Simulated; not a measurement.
```
CELL_PARAMETERS angstrom
      5.05030    -0.00027     0.08223
     -0.00017     3.57153     0.01881
      1.35247     1.06130    31.45958
ATOMIC_POSITIONS crystal
  C  0.14906 0.57727 0.07760
  C  0.64905 0.57252 0.07746
  C  0.39870 0.34221 0.07731
  C  0.89936 0.34227 0.07725
  C  0.41222 0.06176 0.04442
  C  0.91001 0.06112 0.04434
  C  0.66214 0.87071 0.04291
  C  0.16285 0.86312 0.04032
  C  0.61896 0.55253 0.15866
  C  0.11895 0.55264 0.15860
  C  0.86895 0.30335 0.15858
  C  0.36899 0.30337 0.15858
  C  0.88377 0.06493 0.11862
  C  0.38376 0.06471 0.11864
  C  0.13382 0.81669 0.11844
  C  0.63380 0.81643 0.11864
  C  0.08919 0.52517 0.23901
  C  0.58918 0.52516 0.23904
  C  0.33918 0.27524 0.23902
  C  0.83919 0.27524 0.23902
  C  0.35408 0.03872 0.19884
  C  0.85405 0.03873 0.19884
  C  0.60405 0.78894 0.19888
  C  0.10406 0.78892 0.19883
  C  0.55942 0.49759 0.31940
  C  0.05943 0.49757 0.31935
  C  0.80944 0.24778 0.31939
  C  0.30941 0.24778 0.31939
  C  0.82430 0.01127 0.27921
  C  0.32430 0.01127 0.27922
  C  0.07431 0.76135 0.27919
  C  0.57430 0.76134 0.27922
  C  0.02971 0.47007 0.39959
  C  0.52966 0.46987 0.39980
  C  0.27972 0.22180 0.39959
  C  0.77973 0.22158 0.39962
  C  0.29450 0.98314 0.35965
  C  0.79454 0.98317 0.35965
  C  0.54454 0.73386 0.35963
  C  0.04453 0.73398 0.35957
  C  0.50069 0.42359 0.47793
  C  0.00136 0.41588 0.47535
  C  0.75353 0.22538 0.47388
  C  0.25126 0.22460 0.47385
  C  0.76412 0.94418 0.44098
  C  0.26483 0.94435 0.44093
  C  0.01449 0.71393 0.44076
  C  0.51444 0.70910 0.44062
  Hf 0.45835 0.46355 0.55752
  Hf 0.95199 0.94702 0.59965
  O  0.23269 0.96349 0.54715
  O  0.71232 0.96264 0.55007
  O  0.16881 0.44619 0.60571
  O  0.67718 0.44555 0.61061
  Hf 0.54813 0.42259 0.67690
  Hf 0.04889 0.90724 0.72185
  O  0.34649 0.92443 0.67142
  O  0.84024 0.92585 0.66752
  O  0.25206 0.40524 0.72772
  O  0.75915 0.40439 0.73031
  Hf 0.61506 0.38127 0.79628
  Hf 0.11582 0.86593 0.84121
  O  0.41183 0.88330 0.79039
  O  0.90476 0.88421 0.78783
  O  0.31748 0.36408 0.84669
  O  0.82371 0.36260 0.85062
  Hf 0.71196 0.34106 0.91852
  Hf 0.20558 0.82491 0.96061
  O  0.49512 0.84207 0.91239
  O  0.98693 0.84270 0.90752
  O  0.43090 0.32457 0.97091
  O  0.95142 0.32517 0.96811
```

The first 48 atoms are the substrate (C-dia), the rest the film (HfO2-t).

The numbers are results of PBE (plane waves to 420 eV, PAW), not measurements. No spin–orbit coupling; PBE gaps are too small against experiment. Its k-point mesh 5×7×1, Fermi–Dirac width 0.05 eV.

Q: Describe the stack and the contacts across its interfaces.

A: A periodic stack without vacuum, tetragonal HfO2 (1 0 0) on diamond (1 1 0) (film strained to the substrate, started from cuts of the bulks and a machine-learned relaxation): substrate slab C48, film Hf8O16, surface cells [[0, 2], [-1, 0]] and [[0, 1], [-1, 0]], film strained by -4.0 and -0.9 %, outermost planes C/C and HfO/HfO as cut, which need not be the usual terminations and can put a slab off its formula.
```
Item                                                                                               Value
-------------------------------------------------------------------------------  -----------------------
interface area                                                                                   18.0 Å²
period                                                                                           31.43 Å
gaps between the outermost planes at the two interfaces                                  2.18 and 2.18 Å
C–Hf contacts across the interfaces within 1.22 times the sum of covalent radii           4, mean 2.78 Å
spin-polarised check at this geometry                                            falls back to no moment
```
